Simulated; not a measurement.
Base system: CsPbCl₃ in the cubic perovskite structure (space group Pm-3m, No. 221).

```
CsPbCl3
1.0
    5.73561     0.00000     0.00000
    0.00000     5.73561     0.00000
    0.00000     0.00000     5.73561
Cs Pb Cl
1 1 3
Direct
  0.00000   0.00000   0.00000
  0.50000   0.50000   0.50000
  0.50000   0.00000   0.50000
  0.00000   0.50000   0.50000
  0.50000   0.50000   0.00000
```

Cartesian axes are those of the cell as printed.

Level of theory: PBE, PAW, 420 eV (no SOC).

For the base:

The valley order comes out as R along ⟨111⟩ 2.21 eV; Γ 3.67 eV.

It is then changed as follows: tensile biaxial strain of 2.50 % in the plane normal to [111], as in epitaxy on a mismatched substrate; the out-of-plane cell vector and the atoms relax.

Problem. What happens to the ratio −ε⊥/ε∥ and valley order?

Solution. The ratio −ε⊥/ε∥ is 1.23; the valley order (the lowest conduction-band minima on the path, energy above the VBM, named in the base's zone) becomes R along [111] 2.14 eV; M along [110] 2.70 eV; Γ 3.77 eV (base: R along ⟨111⟩ 2.21 eV; Γ 3.67 eV).

With Pb present, leaving out spin-orbit coupling can change the band edges. The levels and masses belong to the bands next to the band gap. Whether these cells are dynamically stable was not tested. Many cubic perovskites are stable only at high temperature; tilts and polar distortions were not tested. This is not the structure that CsPbCl3 has at room temperature and ambient pressure.
